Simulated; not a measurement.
## Sn, response to strain

Take Sn (space group I4_1/amd, No. 141; relaxed with 0.1 eV smearing) as the base.

```
Sn
1.0
   -2.97474     2.97474     1.60684
    2.97474    -2.97474     1.60684
    2.97474     2.97474    -1.60684
Sn
2
Direct
  0.75000   0.25000   0.50000
  0.00000   0.00000   0.00000
```

Cartesian axes are those of the cell as printed.

Strains are applied to the cell and any free atomic positions relax; under biaxial strain the out-of-plane vector relaxes too; under stress the whole cell relaxes.

Level of theory: DFT with PBE, PAW potentials and a 420 eV plane-wave cutoff, no SOC.

Notes on the quantities. energy relative to the base: free energy F; pressure: mean of the normal stresses, compression positive.

| variant | shortest interatomic distance | energy relative to the base | pressure |
|---|---|---|---|
| base | 5.823 bohr | 0 meV/atom | 0.0 GPa |
| biaxial strain −1.04 %, plane normal [001], relaxed out of plane | 5.769 bohr | +1.8 meV/atom | 0.7 GPa |
| biaxial strain +0.86 %, plane normal [001], relaxed out of plane | 5.867 bohr | +1.3 meV/atom | -0.4 GPa |
| biaxial strain +3.88 %, plane normal [001], relaxed out of plane | 5.947 bohr | +23 meV/atom | -2.1 GPa |
| isotropic strain +0.81 % | 5.870 bohr | +2.4 meV/atom | -1.1 GPa |
| isotropic strain +4.77 % | 6.101 bohr | +72 meV/atom | -4.7 GPa |
| tensor shear ε_xz = +1.69 % | 5.811 bohr | +2.0 meV/atom | 0.0 GPa |
| uniaxial stress, 0.5 GPa compression along z | … | +0.3 meV/atom | – |

### Question
Some entries are withheld; estimate them.

### Answer

- uniaxial stress, 0.5 GPa compression along z, shortest interatomic distance: 5.829 bohr

A biaxial case was relaxed in a doubled cell and then solved in the primitive one. Stability under load was not tested beyond the relaxation.
